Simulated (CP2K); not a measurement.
## A self-consistent single point of CdTe (R3m, 2 atoms in the cell) with CP2K

Method of the run: PBE, GPW, DZVP-MOLOPT-SR-GTH basis, GTH-PBE potentials (GTH_POTENTIALS) run with CP2K.

The input file:

```
&GLOBAL
  PROJECT cdte
  RUN_TYPE ENERGY_FORCE
  PRINT_LEVEL MEDIUM
&END GLOBAL
&FORCE_EVAL
  METHOD Quickstep
  STRESS_TENSOR ANALYTICAL
  &DFT
    BASIS_SET_FILE_NAME BASIS_MOLOPT
    POTENTIAL_FILE_NAME GTH_POTENTIALS
    &QS
      METHOD GPW
      EPS_DEFAULT 1E-11
    &END QS
    &MGRID
      CUTOFF 500
      REL_CUTOFF 50
      NGRIDS 5
    &END MGRID
    &SCF
      SCF_GUESS ATOMIC
      EPS_SCF 1E-7
      MAX_SCF 100
      ADDED_MOS 4
      &DIAGONALIZATION
        ALGORITHM STANDARD
      &END DIAGONALIZATION
      &MIXING
        METHOD BROYDEN_MIXING
        ALPHA 0.2
        NBUFFER 10
        BETA 1
      &END MIXING
      &SMEAR ON
        METHOD FERMI_DIRAC
        ELECTRONIC_TEMPERATURE [K] 580.23
      &END SMEAR
    &END SCF
    &KPOINTS
      SCHEME MONKHORST-PACK 3 3 3
    &END KPOINTS
    &XC
      &XC_FUNCTIONAL PBE
      &END XC_FUNCTIONAL
    &END XC
    &PRINT
      &MO
        EIGENVALUES T
        OCCUPATION_NUMBERS T
        NDIGITS 8
        FILENAME mo
        &EACH
          QS_SCF 0
        &END EACH
        ADD_LAST NUMERIC
      &END MO
      &MULLIKEN ON
      &END MULLIKEN
    &END PRINT
  &END DFT
  &SUBSYS
    &CELL
      A 4.59579800 0.00000000 0.00000000
      B 2.29789900 3.98007800 0.00000000
      C 2.29789900 1.32669300 3.75245300
      PERIODIC XYZ
    &END CELL
    &COORD
      SCALED
      Cd       0.00444200     0.00444200     0.00444200
      Te       0.25000000     0.25000000     0.25000000
    &END COORD
    &KIND Cd
      BASIS_SET DZVP-MOLOPT-SR-GTH
      POTENTIAL GTH-PBE-q12
    &END KIND
    &KIND Te
      BASIS_SET DZVP-MOLOPT-SR-GTH
      POTENTIAL GTH-PBE-q6
    &END KIND
  &END SUBSYS
  &PRINT
    &FORCES ON
    &END FORCES
    &STRESS_TENSOR ON
    &END STRESS_TENSOR
  &END PRINT
&END FORCE_EVAL
```

Output, abridged:

```
 GLOBAL| Method name                                                        CP2K
 GLOBAL| Project name                                                       cdte
 GLOBAL| Run type                                                   ENERGY_FORCE

 CELL| Volume [angstrom^3]:                                            68.638499
 CELL| Vector a [angstrom]:       4.596     0.000     0.000   |a| =     4.595798
 CELL| Vector b [angstrom]:       2.298     3.980     0.000   |b| =     4.595798
 CELL| Vector c [angstrom]:       2.298     1.327     3.752   |c| =     4.595798
 CELL| Angle (b,c), alpha [degree]:                                    59.999994
 CELL| Angle (a,c), beta  [degree]:                                    59.999999
 CELL| Angle (a,b), gamma [degree]:                                    60.000001
 CELL| Numerically orthorhombic:                                              NO
 CELL| Periodicity                                                           XYZ

 DFT| Spin restricted Kohn-Sham (RKS) calculation                            RKS
 DFT| Multiplicity                                                             1
 DFT| Number of spin states                                                    1
 DFT| Charge                                                                   0
 DFT| XC density smoothing                                                  NONE
 DFT| XC derivatives                                                          PW

 QS| Method:                                                                 GPW
 QS| Density plane wave grid type                        NON-SPHERICAL FULLSPACE
 QS| Number of grid levels:                                                    5
 QS| Density cutoff [a.u.]:                                                250.0
 QS| Multi grid cutoff [a.u.]: 1) grid level                               250.0
   [... lines left out ...]
 BRILLOUIN| Wavefunction type                                            COMPLEX
 BRILLOUIN| List of Kpoints [2 Pi/Bohr]                                       14
 BRILLOUIN| Number           Weight            X              Y              Z
 BRILLOUIN|     1           0.07407       -0.33333       -0.33333       -0.33333
 BRILLOUIN|     2           0.07407       -0.33333       -0.33333        0.00000
 BRILLOUIN|     3           0.07407       -0.33333       -0.33333        0.33333
   [... 11 lines left out ...]
 *******************************************************************************

 Extrapolation method: initial_guess

 Re-scaling the density matrix to get the right number of electrons
                  # Electrons              Trace(P)               Scaling factor
                           18                18.000                        1.000

 Number of electrons:                                                         18
 Number of occupied orbitals:                                                  9
 Number of molecular orbitals:                                                13

 Number of orbital functions:                                                 38
 Number of independent orbital functions:                                     38
 SCF WAVEFUNCTION OPTIMIZATION

  Step     Update method      Time    Convergence         Total energy    Change
     1 NoMix/Diag. 0.20E+00      -     2.00948774       -54.3368678610 -5.43E+01
     2 Broy./Diag. 0.20E+00      -     0.02744713       -54.3982727525 -6.14E-02
     3 Broy./Diag. 0.20E+00      -     0.11198551       -54.2783832168  1.20E-01
     4 Broy./Diag. 0.20E+00      -     0.00483557       -54.2156225303  6.28E-02
     5 Broy./Diag. 0.20E+00      -     0.00551873       -54.2531688506 -3.75E-02
     6 Broy./Diag. 0.20E+00      -     0.00085714       -54.2609938561 -7.83E-03
     7 Broy./Diag. 0.20E+00      -     0.00086907       -54.2530391420  7.95E-03
   [... 4 lines left out ...]
    12 Broy./Diag. 0.20E+00      -     0.00000148       -54.2528055090 -1.97E-08
    13 Broy./Diag. 0.20E+00      -     0.00000071       -54.2528032271  2.28E-06
    14 Broy./Diag. 0.20E+00      -     0.00000162       -54.2528004363  2.79E-06
    15 Broy./Diag. 0.20E+00      -     0.00000056       -54.2527987277  1.71E-06
    16 Broy./Diag. 0.20E+00      -     0.00000009       -54.2527986734  5.42E-08
  *** SCF run converged in    16 steps ***

  Electronic density on regular grids:        -17.9999999998        0.0000000002
  Core density on regular grids:               17.9999999997       -0.0000000003
  Total charge density on r-space grids:       -0.0000000002
  Total charge density g-space grids:          -0.0000000002

  Overlap energy of the core charge distribution:               0.00000000142807
  Self energy of the core charge distribution:                -91.51913244584948
  Core Hamiltonian energy:                                     27.75645653370462
  Hartree energy:                                              17.97404692517633
  Exchange-correlation energy:                                 -8.46416797602298
  Electronic entropic energy:                                  -0.00000171183711
  Fermi energy:                                                 0.13108355106680

  Total energy:                                               -54.25279867340758
  Total energy (extrapolated to T->0):                        -54.25279781748902

                     Mulliken Population Analysis

 #  Atom  Element  Kind  Atomic population                           Net charge
       1     Cd       1         12.106449                             -0.106449
       2     Te       2          5.893551                              0.106449
 # Total charge                             18.000000                  0.000000

 ENERGY| Total FORCE_EVAL ( QS ) energy [hartree]            -54.252798552353156

 FORCES| Atomic forces [hartree/bohr]
 FORCES|   Atom     x               y               z               |f|
 FORCES|      1 -4.38595677E-03 -2.53223169E-03 -1.79054267E-03   5.37167173E-03
 FORCES|      2  4.38600566E-03  2.53225992E-03  1.79056263E-03   5.37173161E-03
 FORCES| Sum     4.88882987E-08  2.82270852E-08  1.99634449E-08
 FORCES| Total atomic force                                       5.98779862E-08

 STRESS| Analytical stress tensor [bar]
 STRESS|                        x                   y                   z
 STRESS|      x        4.24622086685E+04   5.69552258689E+03   4.02734271050E+03
 STRESS|      y        5.69552258689E+03   3.58855880033E+04   2.32517970852E+03
 STRESS|      z        4.02734271050E+03   2.32517970852E+03   3.42415260647E+04
 STRESS| 1/3 Trace                                             3.75297742455E+04
```

The run converged in 16 iterations.

The starting cell has typed, rounded lattice constants, without a prior relaxation at this level. Its lattice was rescaled by up to half a per cent. One atom was moved a little off its site on purpose. Values carry the incompleteness of an atom-centred basis. With a pressure of about 4 GPa the cell is away from its equilibrium volume at this level.

Cost on one core of a shared machine: roughly 30 s.
